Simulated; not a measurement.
A geometry from early in the relaxation of the (111) surface of germanium, Si on one of 4 atoms under the surface, no caps (bottom of the slab: built like the top, H on every dangling bond, free).

```xyz
36
Lattice="8.1459 0.0000 0.0000 -4.0729 7.0545 0.0000 0.0000 0.0000 28.5000" Properties=species:S:1:pos:R:3 pbc="T T T"
Ge     4.0731    -0.0001     9.6984
Ge     2.0365     3.5274     9.6984
Ge    -0.0001    -0.0001     9.6984
Ge    -2.0365     3.5273     9.6996
Ge    -2.0365     5.8792    10.4608
Ge     0.0003     2.3513    10.4608
Ge     2.0365     5.8788    10.4606
Ge     4.0726     2.3513    10.4608
Ge     2.0365     5.8788    12.9420
Ge     4.0731     2.3516    12.9425
Ge    -2.0365     5.8786    12.9425
Ge    -0.0002     2.3516    12.9425
Ge     0.0000     4.7030    13.7879
Ge     2.0365     1.1758    13.7879
Ge     4.0729     4.7030    13.7879
Ge     6.1094     1.1758    13.7879
Ge     4.0729     4.7030    16.2820
Ge     6.1094     1.1758    16.2820
Ge     0.0000     4.7030    16.2820
Ge     2.0365     1.1758    16.2820
Ge     2.0365     3.5279    17.1112
Ge     4.0735    -0.0003    17.1112
Ge    -2.0365     3.5273    17.1385
Ge    -0.0005    -0.0003    17.1112
Si    -2.0365     3.5273    19.5952
Ge     0.0013     0.0007    19.6243
Ge     2.0365     3.5258    19.6243
Ge     4.0716     0.0007    19.6243
Ge     4.1149     2.3758    20.3581
Ge     2.0365     5.8788    20.3986
Ge    -0.0420     2.3758    20.3581
Ge    -2.0365     5.8303    20.3581
H      4.0728     0.0001     8.1370
H      2.0365     3.5271     8.1370
H      0.0001     0.0001     8.1370
H     -2.0365     3.5273     8.1382
```

Model: 36-atom slab, 12.4 Å thick at the start with caps and adatoms (thin: gaps and levels are the slab's own), 4x4x1 mesh, Fermi-Dirac 0.025 eV, dipole correction, one frame; symmetry of the start imposed; no spin (no spin-polarised run to compare, though such a face may carry moments), no spin-orbit, no U.

Task: Which of the free atoms feel forces over three tenths of the largest in PBE, and what are they? Held atoms (counted from 1): 13, 14, 15, 16, 17, 18, 19, 20.

Result: 

```csv
atom,Fx (eV/Å),Fy,Fz
Ge1,0.00,0.00,-0.17
Ge2,0.00,0.00,-0.17
Ge3,0.00,0.00,-0.17
Ge4,0.00,0.00,-0.17
Ge5,0.00,0.00,0.14
Ge6,0.00,0.00,0.14
Ge8,0.00,0.00,0.14
Ge7,0.00,0.00,0.13
Ge26,-0.02,-0.01,0.10
Ge27,0.00,0.02,0.10
Ge28,0.02,-0.01,0.10
Ge21,0.00,0.00,-0.09
Ge22,0.00,0.00,-0.09
Ge24,0.00,0.00,-0.09
Ge29,-0.08,-0.04,-0.03
Ge31,0.08,-0.04,-0.03
Ge32,0.00,0.09,-0.03
Ge9,0.00,0.00,0.07
Ge10,0.00,0.00,0.07
Ge11,0.00,0.00,0.07
Ge12,0.00,0.00,0.07
```
